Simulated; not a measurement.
**Effect of biaxial strain +2.50 %, plane normal [001], relaxed out of plane on GaN**

The parent structure is GaN in the zinc blende structure (space group F-43m, No. 216; a = 4.549 Å). Axes: x, y, z lie along the cube axes.

Perturbation: tensile biaxial strain of 2.50 % in the plane normal to [001], as in epitaxy on a mismatched substrate; the out-of-plane cell vector and the atoms relax.

All numbers come from plane-wave PAW DFT at the PBE level (unnamed code 420 eV), without spin-orbit coupling. k-mesh 12×12×12 (Γ-centred); smearing 0.05 eV (Fermi–Dirac).

The volume per atom goes up by 0.27 Å³ to 12.03 Å³ and the space group goes from F-43m (No. 216) to I-4m2 (No. 119). The energy grows by 11 meV/atom and the pressure (mean of the normal stresses, compression positive) goes from zero to -3.81 GPa. The band gap decreases by 0.29 eV to 1.25 eV and the gap character stays direct at Γ. The electron mass changes from 0.14 mₑ (at Γ) to 0.12 mₑ out of plane, 0.13 mₑ in plane (at Γ) and the valence-band top at Γ (three highest levels, from the VBM) becomes 0.00, -0.21, -0.21 eV (base: 0.00, 0.00, 0.00 eV). The out-of-plane strain comes out as -2.67 % and the ratio −ε⊥/ε∥ amounts to 1.07.

Cost of the whole job for the changed cell (relaxation, final SCF and bands): around 40 core-seconds (rough).

Masses are band curvatures over ±0.01 Å⁻¹ around the edge. No phonon test of stability was made. This is not the structure that GaN has at room temperature and ambient pressure. Labels are those of the standard path for the cell's own space group.
